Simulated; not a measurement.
The reference is ZrN in the rock salt structure (space group Fm-3m, No. 225; a = 4.552 Å).

One thing is altered: full substitution Zr → Ti; the structure is relaxed again.

Levels (PAW): PBEsol (420 eV, no spin-orbit coupling); r2SCAN (500 eV, without spin-orbit coupling).

The geometry is relaxed with PBEsol.

| Quantity | Result |
|---|---|
| PBEsol pressure | 0.0 GPa |

Task: How does going to r2SCAN change the pressure?

Result: The pressure goes from zero to 6.3 GPa.

Single points use the geometry relaxed with PBEsol. Their cutoffs differ, which shifts pressures a little. Stability against distortions was not tested. The final runs are not spin-polarised. An odd electron count without spin: TiN and ZrN.
